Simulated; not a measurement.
# Migration barriers: interstitial H in rock-salt TiC, neutral cell

System: interstitial H in rock-salt TiC (neutral cell). Calculation: PBE, PAW (plane waves to 420 eV).

Cell of 64 host sites held at the relaxed PBE lattice; a 2×2×2 k-point mesh shifted by half a step; Fermi-Dirac width 0.10 eV, spin-restricted; finite-size errors left in. Energies are static. Sites that were not tried may lie lower.

Barriers: single points on a 4×4×4 k-point mesh shifted by half a step at the bands' geometries.

| Route | Start site over the lowest site run (eV) | Hop (Å) | Forward barrier (eV) | Backward barrier (eV) | Neighbours at the start | Neighbours at the saddle | Saddle order | Forward, on the band's own sampling (eV) |
|---|---|---|---|---|---|---|---|---|
| one H atom jumps by itself | 0.00 | 1.29 | 0.29 | 0.29 | C at 1.15; 3 Ti at 1.86 Å | C at 1.12, C at 2.02; 2 Ti at 1.75 Å | not checked, on a symmetry element | 0.29 |

In this hop H swings around the C atom it is bound to, between two equivalent sites. Long-range migration also needs a hop from one C atom to another, which was not run, so 0.29 eV is not by itself the barrier to diffusion.

Paths come from climbing-image nudged elastic band runs.  A band can be held on a symmetry element, so unchecked saddle points there may be too high.
